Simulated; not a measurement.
## Effect of uniaxial strain ε_zz = −2.50 % on TiC

Consider TiC in the rock salt structure (space group Fm-3m, No. 225; a = 4.333 Å; relaxed with 0.1 eV smearing). Axes: x, y, z lie along the cube axes.

The change: the cell is compressed by 2.50 % along z with no lateral relaxation; the atoms relax in the strained cell.

Level of theory: DFT with PBE, PAW potentials and a 420 eV plane-wave cutoff, no spin-orbit coupling. Settings: 23×23×23 k-points, 0.1 eV Fermi–Dirac smearing.

| quantity | base | changed | shift |
|---|---|---|---|
| volume per atom | 10.17 Å³ | 9.92 Å³ | -0.25 Å³ |
| space group | Fm-3m (No. 225) | I4/mmm (No. 139) | – |
| shortest interatomic distance | 2.167 Å | 2.112 Å | -0.0542 Å |
| energy relative to the base (free energy F) | 0 meV/atom | +11 meV/atom | +11 meV/atom |
| pressure (mean of the normal stresses, compression positive) | 0.0 GPa | 7.0 GPa | +7.0 GPa |
| band gap | zero | zero | – |
| stress (xx, yy, zz, yz, xz, xy; compression positive) | – | (3.2, 3.2, 14.7, 0.0, 0.0, 0.0) GPa | – |

No phonon test of stability was made. All final runs are without spin polarisation.
